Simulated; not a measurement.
## CaO (model structure, Fm-3m, No. 225, 2 atoms in the cell): properties by level of theory

```json
[
 {"level (code)": "LDA", "lattice parameter a (Å)": "4.708", "cohesive energy (eV/atom)": "6.35", "band gap (eV)": "3.45"},
 {"level (code)": "PBE", "lattice parameter a (Å)": "4.831", "cohesive energy (eV/atom)": "5.46", "band gap (eV)": "3.66"},
 {"level (code)": "PBEsol", "lattice parameter a (Å)": "4.767", "cohesive energy (eV/atom)": "5.79", "band gap (eV)": "3.54"},
 {"level (code)": "PBE-D3(BJ)", "lattice parameter a (Å)": "4.783", "cohesive energy (eV/atom)": "5.73", "band gap (eV)": "3.65"}
]
```

Computed values are for a static lattice.  Each level is taken at its own relaxed cell. The program's density-functional and Hartree–Fock values are scalar-relativistic unless marked +SOC, with PAW data made under PBE.

The program's density-functional and Hartree–Fock values are scalar-relativistic unless marked +SOC, with PAW data made under PBE.

Computed values are for the static lattice.

A model structure was made by putting elements into a prototype or built by hand; here it ended with the formula and space group of a phase in our tables.

The program is a code for electronic structure.
